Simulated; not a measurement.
## Effective masses and thermopower of SrTiO3 under load (space group Pm-3m)

Data:

```xyz
5
Lattice="3.8023 0.0000 0.0000 0.0000 3.8023 0.0000 0.0000 0.0000 3.8023" Properties=species:S:1:pos:R:3 pbc="T T T"
Sr     0.0000     0.0000     0.0000
Ti     1.9011     1.9011     1.9011
O      1.9011     0.0000     1.9011
O      0.0000     1.9011     1.9011
O      1.9011     1.9011     0.0000
```

These are PBEsol, rigid bands (plane waves, PAW, scalar-relativistic) values and carry that method's errors. Condition of this run: hydrostatic pressure 15 GPa (the target of the relaxation). How the cell was made: cell and atoms relaxed with PBEsol, then loaded as said. The five-atom cell holds the cubic structure; at this pressure real SrTiO3 is tetragonal, with tilted octahedra.

```yaml
band_gap: 1.97 eV
electron conductivity mass (300 K, dilute): 0.58 mₑ
hole conductivity mass (300 K, dilute): 1.73 mₑ
effective density of states N_c (300 K): 6.8e19 cm⁻³
effective density of states N_v (300 K): 2.6e20 cm⁻³
density_of_states_mass_electrons: 1.94 mₑ
density_of_states_mass_holes: 4.8 mₑ
Seebeck coefficient, n-type 1e19 cm⁻³, 300 K: -379 μV/K
best n-type power factor at 300 K for τ = 10 fs (best axis; densities from 1e16 to 1e21 cm⁻³ tried, whether or not they can be reached): 19.9 μW/(cm·K²) at 3e20 cm⁻³
Seebeck coefficient, p-type 1e19 cm⁻³, 300 K: 506 μV/K
```

Rigid bands; masses and Seebeck coefficients take one relaxation time τ for all states and one kind of carrier; polarons and phonon drag are left out. Spin-orbit coupling is left out; it splits the Ti t2g states at the bottom of the conduction band, so N_c and the size of the n-type Seebeck coefficient come out somewhat high without it.
